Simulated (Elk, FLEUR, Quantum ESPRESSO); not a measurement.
# One structure in several programs: Tb₂SO₂ (P-3m1, 5 atoms in the cell)

Self-consistent single point, at a second geometry (lattice scaled by 0.98). First geometry:

```xyz
5
Lattice="3.8096 0.0000 0.0000 -1.9048 3.2992 0.0000 0.0000 0.0000 6.6139" Properties=species:S:1:pos:R:3 pbc="T T T"
Tb     1.9048     1.0997     4.7443
Tb     0.0000     2.1995     1.8695
S      0.0000     0.0000     0.0000
O      1.9048     1.0997     2.4531
O      0.0000     2.1995     4.1608
```
Moments meant for the start (each program seeds them in its own way; μB, in the order of the atoms Tb Tb S O O): 6.0 6.0 0.0 0.0 0.0.

Shared settings, as Quantum ESPRESSO writes them: occupations = smearing; smearing = fd; degauss = 0.00147 Ry; nspin = 2; K_POINTS = automatic 5 5 3 0 0 0. Potentials and cutoffs stand in the table.

```json
[
 {"code": "Quantum ESPRESSO", "model": "PBEsol, SSSP 1.1.2 efficiency (PBE) pseudopotentials", "ΔF from the first geometry (meV/atom)": "4.3", "largest force (eV/Å)": "0.435", "size of the net moment (μB/atom)": "2.40", "cutoff": "55 Ry"},
 {"code": "FLEUR", "model": "PBEsol, all-electron FLAPW (FLEUR), scalar-relativistic valence", "ΔF from the first geometry (meV/atom)": "2.2", "largest force (eV/Å)": "0.363", "size of the net moment (μB/atom)": "2.40", "cutoff": "Kmax 4.2 1/bohr"},
 {"code": "Elk", "model": "PBEsol, all-electron FP-LAPW, Elk's shipped species files, APW+lo basis with extra local orbitals", "ΔF from the first geometry (meV/atom)": "–", "largest force (eV/Å)": "–", "size of the net moment (μB/atom)": "2.40", "cutoff": "rgkmax 7.5"}
]
```

Size of the force on each atom (eV/Å): Sizes of forces hide their directions.

```json
[
 {"code": "Quantum ESPRESSO", "Tb1": "0.435", "Tb2": "0.435", "S3": "0.000", "O4": "0.097", "O5": "0.097"},
 {"code": "FLEUR", "Tb1": "0.363", "Tb2": "0.363", "S3": "0.000", "O4": "0.086", "O5": "0.086"}
]
```

A dash marks a value that a program does not give, or that is left out as unsure.

On Quantum ESPRESSO's run: spin-orbit coupling is off. The magnetic order is the one reached from the typed start; others were not searched systematically. With U or open f shells several self-consistent states can exist. The f electrons are in the valence without U or exact exchange, which can misplace them near the Fermi level. Spin-orbit terms, which matter for f shells, are left out.

The spread over the programs that give each value: largest force within 0.072 eV/Å; size of the net moment within 0.00 μB/atom.

FLEUR and Elk treat all electrons, but the usual bases taken here (sphere radii, linearisation, local orbitals, empty states) were not tested for convergence, so the values are no reference for the others.

The shared mesh is coarse (it stands for a supercell whose shortest vector is 19 Å), so the values are not converged in it.

The starting cell comes from a database of computed structures (which also holds hypothetical and non-ambient phases and stackings), without a prior relaxation at this level. For this run, on top of that: lattice scaled by 0.98.

Left out of this page: unnamed code (with a known weakness of the program).
